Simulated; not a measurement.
Take NaNbO3 in the cubic perovskite structure (space group Pm-3m, No. 221; a = 3.948 Å; a model cell) as the base.

Computed with r2SCAN (PAW; 500 eV plane waves; without spin-orbit coupling).

Base values:

The smallest direct gap comes out as 2.88 eV.

The change: the cell is scaled by 0.9894 in all directions, atoms relaxed at fixed cell.

Q: Predict the new mean gap deformation potential ΔEg/Δln V.

A: The mean gap deformation potential ΔEg/Δln V comes out as -2.6 eV.

Q: Predict the new energy relative to the base.

A: The energy grows by 8.0 meV/atom.

Q: Estimate the effect on the smallest direct gap.

A: The smallest direct gap grows by 0.065 eV (2.88 eV → 2.95 eV).

The cells carry an imposed strain or load. No phonon test of stability was made. Many cubic perovskites are stable only at high temperature; tilts and polar distortions were not tested.
